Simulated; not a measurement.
## Several settings converged on a (001) slab of Y (cut from a parent of space group no. 194; 4 atoms in the cell)

```
Y
1.0
    3.63905     0.00000     0.00000
   -1.81953     3.15151     0.00000
    0.00000     0.00000    22.56921
Y
4
Cartesian
  1.81953   1.05050   9.85640
  0.00000   2.10101   7.00000
  1.81953   1.05050  15.56921
  0.00000   2.10101  12.71281
```

Base method: PBE (plane waves, PAW).

Base settings: basis.ecutwfc = 420 eV; kpoints.mp_grid.grid = 10 10 1; hamiltonian.xc = pbe; hamiltonian.pseudopotentials = {kind: paw} (the program's default PAW files); scf.occupations.method = gaussian; scf.occupations.width = 0.1 eV.

The count of work is k-points × plane waves × bands × iterations; it is no time. 

**The k-point mesh**

Only quantities that move along the ladder and can be compared are tabulated.

| kpoints.mp_grid.grid | free energy less the last step's (meV/atom) | largest difference of a force vector from the last step's (eV/Å) | count of work / last |
|---|---|---|---|
| 2 2 1 | -543.30 | 0.123 | 0.033 |
| 3 3 1 | 37.76 | 0.047 | 0.044 |
| 4 4 1 | 40.14 | 0.014 | 0.053 |
| 5 5 1 | 1.03 | 0.066 | 0.067 |
| 6 6 1 | -4.89 | 0.035 | 0.093 |
| 7 7 1 | 0.06 | 0.030 | 0.095 |
| 8 8 1 | 1.69 | 0.005 | 0.12 |
| 9 9 1 | -1.42 | 0.017 | 0.16 |
| 10 10 1 | -0.42 | 0.001 | 0.19 |
| 12 12 1 | 0.07 | 0.002 | 0.25 |
| 14 14 1 | 0.04 | 0.003 | 0.32 |
| 17 17 1 | -0.02 | 0.000 | 0.44 |
| 20 20 1 | -0.03 | 0.000 | 0.59 |
| 23 23 1 | 0.00 | 0.000 | 0.75 |
| 27 27 1 | 0.00 | 0.000 | 1.0 |

Coarsest kpoints.mp_grid.grid that holds the forces within 0.02 eV/Å of the last step, with all finer ones: 8 8 1, at 0.12 of the last step's count of work; the step before is off by 0.030 eV/Å.

Coarsest kpoints.mp_grid.grid that holds the free energy within 0.5 meV/atom of the last step, with all finer ones: 10 10 1, at 0.19 of the last step's count of work; the step before is off by 1.4 meV/atom.

**The depth of the slab**

On a (001) slab of Y (cut from a parent of space group no. 194; 2 atoms in the cell), and deeper slabs.

Surface energy = (E_slab − N e_bulk)/2A, with e_bulk from the bulk crystal on its finest mesh (264 k-points); errors per atom of slab and bulk, whose meshes differ, grow with N.

The mesh stays at the base's, so the ladder's end is converged at best in this setting alone.

Only quantities that move along the ladder and can be compared are tabulated.

| atoms | unrelaxed surface energy (J/m²) | count of work / last |
|---|---|---|
| 2 | 0.975 | 0.096 |
| 4 | 1.011 | 0.26 |
| 6 | 1.010 | 0.48 |
| 8 | 1.008 | 0.68 |
| 10 | 1.008 | 1.0 |

Smallest size that holds the unrelaxed surface energy within 0.02 J/m² of the last step, with all finer ones: 4, at 0.26 of the last step's count of work; the step before is off by 0.033 J/m².

On the base run: the starting cell has typed, rounded lattice constants, without a prior relaxation at this level. The slab is cut from that crystal, and its faces are unrelaxed. Its lattice was rescaled by up to half a per cent.

Keys are those of the program.
